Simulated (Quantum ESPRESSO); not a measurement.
Output of a Quantum ESPRESSO run (abridged):

```
     Message from routine setup:
     using ibrav=0 with symmetry is DISCOURAGED, use correct ibrav instead
     G-vector sticks info
     --------------------
     sticks:   dense  smooth     PW     G-vecs:    dense   smooth      PW
     Sum         931     745    211                37351    26789    4247

     bravais-lattice index     =            0
     lattice parameter (alat)  =       8.2129  a.u.
     unit-cell volume          =     782.6382 (a.u.)^3
     number of atoms/cell      =            4
     number of atomic types    =            2
     number of electrons       =        36.00
     number of Kohn-Sham states=           22
     kinetic-energy cutoff     =      40.0000  Ry
     charge density cutoff     =     200.0000  Ry
     scf convergence threshold =      1.0E-09
     mixing beta               =       0.7000
     number of iterations used =            8  plain     mixing
     Exchange-correlation= SLA  PW   PBE  PBE
                           (   1   4   3   4   0   0   0)

     crystal axes: (cart. coord. in units of alat)
               a(1) = (   1.000000   0.000000   0.000000 )
               a(2) = (  -0.500000   0.866025   0.000000 )
               a(3) = (   0.000000   0.000000   1.631315 )

     reciprocal axes: (cart. coord. in units 2 pi/alat)
               b(1) = (  1.000000  0.577350 -0.000000 )
               b(2) = (  0.000000  1.154701  0.000000 )
               b(3) = (  0.000000 -0.000000  0.613003 )

     ./cd_pbe_v1.uspp.F.UPF
     Pseudo is Ultrasoft + core correction, Zval = 12.0
     Using radial grid of  889 points,  6 beta functions with:
     Q(r) pseudized with  6 coefficients,  rinner =    1.000   1.000   1.000
                                                       1.000   1.000

     ./se_pbe_v1.uspp.F.UPF
     Pseudo is Ultrasoft + core correction, Zval =  6.0
     Using radial grid of  877 points,  6 beta functions with:
     Q(r) pseudized with  8 coefficients,  rinner =    1.300   1.300   1.300
                                                       1.300   1.300

     atomic species   valence    mass     pseudopotential
     Cd               12.00   112.41400     Cd( 1.00)
     Se                6.00    78.97100     Se( 1.00)

     12 Sym. Ops. (no inversion) found ( 6 have fractional translation)

   Cartesian axes

     site n.     atom                  positions (alat units)
         1        Cd     tau(   1) = (   0.5000000   0.2886751   0.8155758  )
         2        Cd     tau(   2) = (   0.0000000   0.5773503   1.6312331  )
         3        Se     tau(   3) = (   0.5000000   0.2886751   1.4288848  )
         4        Se     tau(   4) = (   0.0000000   0.5773503   0.6132275  )

     number of k points=    24
                       cart. coord. in units 2pi/alat
        k(    1) = (   0.0000000   0.0000000   0.0000000), wk =   0.0102041
        k(    2) = (   0.0000000   0.0000000   0.1532506), wk =   0.0204082
        k(    3) = (   0.0000000   0.0000000  -0.3065013), wk =   0.0102041
   [... 21 lines left out ...]

     Dense  grid:    37351 G-vectors     FFT dimensions: (  40,  40,  64)

     Smooth grid:    26789 G-vectors     FFT dimensions: (  36,  36,  54)

     Initial potential from superposition of free atoms

     starting charge      34.9998, renormalised to      36.0000

     negative rho (up, down):  4.494E-02 0.000E+00

     Self-consistent Calculation

     iteration #  1     ecut=    40.00 Ry     beta= 0.70
     Davidson diagonalization with overlap
     ethr =  1.00E-02,  avg # of iterations =  2.4

     Threshold (ethr) on eigenvalues was too large:
     Diagonalizing with lowered threshold

     Davidson diagonalization with overlap
     ethr =  5.02E-04,  avg # of iterations =  2.0

     negative rho (up, down):  4.329E-02 0.000E+00

     total energy              =    -316.75394320 Ry
     estimated scf accuracy    <       0.18281208 Ry

     iteration #  2     ecut=    40.00 Ry     beta= 0.70
     Davidson diagonalization with overlap
     ethr =  5.08E-04,  avg # of iterations =  2.0

     negative rho (up, down):  4.448E-02 0.000E+00

     total energy              =    -316.81642752 Ry
     estimated scf accuracy    <       0.09204626 Ry

     iteration #  3     ecut=    40.00 Ry     beta= 0.70
     Davidson diagonalization with overlap
     ethr =  2.56E-04,  avg # of iterations =  2.0

     negative rho (up, down):  4.485E-02 0.000E+00

     total energy              =    -316.83407133 Ry
     estimated scf accuracy    <       0.00099666 Ry

   [... 5 blocks of this kind left out ...]

     iteration #  9     ecut=    40.00 Ry     beta= 0.70
     Davidson diagonalization with overlap
     ethr =  3.05E-10,  avg # of iterations =  2.2

     negative rho (up, down):  4.490E-02 0.000E+00

     total energy              =    -316.83453449 Ry
     estimated scf accuracy    <          3.1E-09 Ry

     iteration # 10     ecut=    40.00 Ry     beta= 0.70
     Davidson diagonalization with overlap
     ethr =  8.50E-12,  avg # of iterations =  7.2

     negative rho (up, down):  4.490E-02 0.000E+00

     End of self-consistent calculation

          k = 0.0000 0.0000 0.0000 (  3357 PWs)   bands (ev):

    -7.4916  -7.1349  -2.8499  -2.8449  -2.8449  -2.7824  -2.7824  -2.5399
    -2.5399  -2.4823  -2.4823  -2.2340   0.7361   4.2341   4.2341   4.9211
     4.9661   4.9661   5.5386   7.1112  10.8072  10.8074

          k = 0.0000 0.0000 0.1533 (  3345 PWs)   bands (ev):

    -7.4393  -7.1866  -2.8378  -2.8378  -2.8092  -2.7937  -2.7937  -2.5296
    -2.5296  -2.4888  -2.4888  -2.4041   1.2277   3.7449   4.3334   4.3334
     4.8500   4.8500   6.5911   7.1986  10.6600  10.8983

   [... 22 blocks of this kind left out ...]

     highest occupied, lowest unoccupied level (ev):     4.9661    5.5386

!    total energy              =    -316.83453450 Ry
     estimated scf accuracy    <          5.6E-10 Ry

     The total energy is the sum of the following terms:
     one-electron contribution =     -85.55728574 Ry
     hartree contribution      =      68.78573972 Ry
     xc contribution           =    -138.21636964 Ry
     ewald contribution        =    -161.84661884 Ry

     convergence has been achieved in  10 iterations

     negative rho (up, down):  4.490E-02 0.000E+00

     Forces acting on atoms (cartesian axes, Ry/au):

     atom    1 type  1   force =     0.00000000    0.00000000    0.00023326
     atom    2 type  1   force =     0.00000000   -0.00000000    0.00023326
     atom    3 type  2   force =     0.00000000    0.00000000   -0.00023326
     atom    4 type  2   force =     0.00000000    0.00000000   -0.00023326

     Total force =     0.000467     Total SCF correction =     0.000004

     negative rho (up, down):  4.490E-02 0.000E+00
          total   stress  (Ry/bohr**3)                   (kbar)     P=       12.48
   0.00008468  -0.00000000   0.00000000           12.46       -0.00        0.00
  -0.00000000   0.00008468   0.00000000           -0.00       12.46        0.00
   0.00000000   0.00000000   0.00008509            0.00        0.00       12.52

   JOB DONE.
```

Question: Reconstruct the input of this run.

Answer: Other spellings and defaults could give the same log, and not every line can be read from it. The input that was run (DFT, PBE, plane waves, GBRV 1.5 ultrasoft (PBE) pseudopotentials):

```fortran
&control
  calculation = 'scf'
  prefix = 'CdSe'
  outdir = './tmp'
  pseudo_dir = './'
  tprnfor = .true.
  tstress = .true.
/
&system
  ibrav = 0
  celldm(1) = 8.2129194342
  nat = 4
  ntyp = 2
  ecutwfc = 40
  ecutrho = 200
  occupations = 'fixed'
  nbnd = 22
/
&electrons
  conv_thr = 1.0d-9
/
ATOMIC_SPECIES
Cd   112.4140  cd_pbe_v1.uspp.F.UPF
Se    78.9710  se_pbe_v1.uspp.F.UPF
CELL_PARAMETERS alat
   1.0000000000     0.0000000000     0.0000000000
  -0.5000000000     0.8660254038     0.0000000000
   0.0000000000     0.0000000000     1.6313146592
ATOMIC_POSITIONS bohr
Cd    4.1064597171    2.3708656231    6.6982580409
Cd    0.0000000000    4.7417312462   13.3971859746
Se    4.1064597171    2.3708656231   11.7353159328
Se    0.0000000000    4.7417312462    5.0363879991
K_POINTS automatic
7 7 4  0 0 0
```

The starting cell comes from a database of computed structures (which also holds hypothetical and non-ambient phases and stackings), without a prior relaxation at this level.
